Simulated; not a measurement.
Starting geometry of a relaxation of a model of amorphous alumina (Al$_{28}$O$_{42}$), as a machine-learned potential (CHGNet) left it. It is a model cell: composition and starting density were chosen by hand, and all elements were melted together.

```xyz
70
Lattice="9.0745 0.0000 0.0000 0.0000 9.0745 0.0000 0.0000 0.0000 9.0745" Properties=species:S:1:pos:R:3 pbc="T T T"
Al     7.2530     7.7683     5.9444
Al     2.2636     0.5387     4.5085
Al     0.9435     4.9839     1.3036
Al     7.4641     6.1959     2.3985
Al     7.8752     6.6790     8.4076
Al     5.2497     7.3036     0.7836
Al     8.7677     2.5935     8.6461
Al     6.7398     3.5994     1.2928
Al     2.2198     1.0404     0.8200
Al     4.7738     2.5332     8.5327
Al     4.9305     6.5230     4.1976
Al     8.4175     1.6815     5.5559
Al     3.8281     4.7077     1.6889
Al     8.6452     4.5076     6.2169
Al     8.7512     1.7438     2.4824
Al     6.6572     0.0387     2.8380
Al     0.7056     8.8295     7.2739
Al     0.8655     7.9690     2.3847
Al     2.1093     2.3436     6.8540
Al     1.4972     6.8355     5.3286
Al     6.7369     0.5639     8.4569
Al     4.1983     3.7574     5.6921
Al     2.2762     7.1659     8.8334
Al     1.4518     3.7906     4.0653
Al     6.2664     3.5208     4.0776
Al     3.8685     7.6752     6.5543
Al     5.3025     0.7346     5.4697
Al     4.2101     1.7681     2.6281
O      7.1641     0.4467     5.1269
O      6.9869     2.3174     0.0251
O      5.0447     0.4435     3.4908
O      8.5730     4.1951     0.5918
O      4.4888     6.3427     2.2607
O      0.2737     2.4778     3.9245
O      1.9503     1.0014     8.0998
O      1.6526     8.0199     3.9521
O      5.1459     4.0650     0.4598
O      0.6259     1.9219     1.0051
O      1.0672     1.0390     5.7939
O      7.0773     4.5640     2.8067
O      3.8825     1.7145     0.8249
O      6.9522     8.0282     7.7220
O      8.3857     1.0613     7.5532
O      2.0812     4.2942     2.5070
O      7.6811     5.7131     6.9704
O      0.5916     3.3849     7.2548
O      5.3471     4.9225     4.9310
O      5.3908     1.1613     7.4542
O      2.3924     5.5015     0.4145
O      2.1280     8.3442     1.1763
O      0.1571     6.3468     2.2065
O      8.5219     9.0501     2.5391
O      3.5507     0.2640     5.7146
O      7.6088     3.2945     5.4623
O      2.1093     7.5306     7.0178
O      4.6267     3.4729     2.8459
O      5.4567     7.6772     5.6534
O      0.3564     7.4860     8.6851
O      4.1306     7.3768     8.4414
O      0.7561     5.1805     5.0286
O      2.5956     3.1369     5.1998
O      6.1200     8.8787     1.0422
O      2.5090     1.3100     2.9282
O      6.8165     6.3540     0.7383
O      9.0223     7.7361     5.9062
O      6.6507     7.2982     3.4987
O      3.6532     3.2797     7.3592
O      6.9915     2.1134     2.6323
O      3.3326     6.4476     5.1937
O      5.2311     2.4504     5.1100
```

Calculation: PBE, scalar-relativistic without spin-orbit coupling (plane waves to 420 eV, PAW). Sampling: the zone centre alone; Fermi-Dirac width 0.02 eV; no spin polarisation. The cell may change its shape at fixed volume.

Neighbours within Al-Al 2.66 Å, Al-O 2.30 Å, O-O 1.58 Å count as bonded. Two cations that share two anions don't count as bonded, nor two that share one unless they lie closer than Al-Al 2.59 Å.

What does the relaxation do?

The energy falls by 6 meV/atom in 12 steps, and the largest force component goes from 0.24 to 0.013 eV/Å. The run converged. Stress components of up to 0.9 GPa stay. Mean coordination at one set of cut-offs (metal atoms count anions alone where O, N, F or Cl are present): Al 4.68 to 4.68, O 3.12 to 3.12.

Which 6 atoms move most, and how (Å, apart from the cell's own change and a common shift)?


```tsv
atom	dx	dy	dz
O45	0.29	-0.35	0.47
Al1	-0.06	0.17	-0.30
O49	-0.25	0.05	-0.22
O32	0.03	-0.25	0.22
O58	-0.07	0.23	0.07
Al13	0.15	-0.10	0.12
```
